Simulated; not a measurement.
A 46-atom cell of Os vacancy + Os vacancy in hcp Os, charge 0, off equilibrium (a step of a relaxation). All values below come from PBE, PAW (plane waves to 420 eV). 4×4×4 shifted k-points, no spin polarisation. The relaxation began from host sites. No random moves were made, so the site's symmetry is held.

```
46
Lattice="8.263 0.000 0.000 0.000 9.541 0.000 0.000 0.000 8.693" Properties=species:S:1:pos:R:3 pbc="T T T"
Os    -0.011     3.181     3.265
Os     1.353     0.899     3.255
Os     0.010     1.619     5.433
Os    -0.011     3.181     7.601
Os     1.353     0.899     7.612
Os     1.368     3.962     5.433
Os     0.024     6.329     1.087
Os     0.016     8.000     3.254
Os     1.369     5.490     3.265
Os     1.357     8.801     1.087
Os     0.027     6.377     5.433
Os     0.016     8.000     7.612
Os     1.369     5.490     7.601
Os     1.388     8.793     5.433
Os     2.812     1.595     1.087
Os     2.682     3.171     3.259
Os     4.144     0.768     3.281
Os     4.140     3.968     1.087
Os     2.760     1.596     5.433
Os     2.682     3.171     7.608
Os     4.144     0.768     7.585
Os     4.124     3.930     5.433
Os     2.731     6.398     1.087
Os     2.731     7.960     3.267
Os     4.105     5.538     3.252
Os     4.084     8.746     1.087
Os     2.730     6.352     5.433
Os     2.731     7.960     7.599
Os     4.105     5.538     7.614
Os     4.125     8.737     5.433
Os     5.473     1.563     1.087
Os     5.516     3.144     3.269
Os     6.949     0.839     3.253
Os     6.813     3.965     1.087
Os     5.522     1.575     5.433
Os     5.516     3.144     7.597
Os     6.949     0.839     7.614
Os     6.933     3.944     5.433
Os     5.560     6.363     1.087
Os     5.509     7.941     3.268
Os     6.923     5.564     3.272
Os     6.918     8.722     1.087
Os     5.520     6.326     5.433
Os     5.509     7.941     7.598
Os     6.923     5.564     7.595
Os     6.885     8.768     5.433
```

### Question
Which atoms (counted from 1) feel the largest forces, and how much energy is released by the end of this relaxation?

### Answer

```json
[
 {"atom": "Os2", "Fx": "0.40", "Fy": "-0.87", "Fz": "-0.13", "size (eV/Å)": "0.97"},
 {"atom": "Os5", "Fx": "0.40", "Fy": "-0.87", "Fz": "0.13", "size (eV/Å)": "0.97"},
 {"atom": "Os37", "Fx": "-0.63", "Fy": "-0.49", "Fz": "0.19", "size (eV/Å)": "0.82"},
 {"atom": "Os33", "Fx": "-0.63", "Fy": "-0.49", "Fz": "-0.19", "size (eV/Å)": "0.82"}
]
```
Relaxation lowers the energy by 0.28 eV.
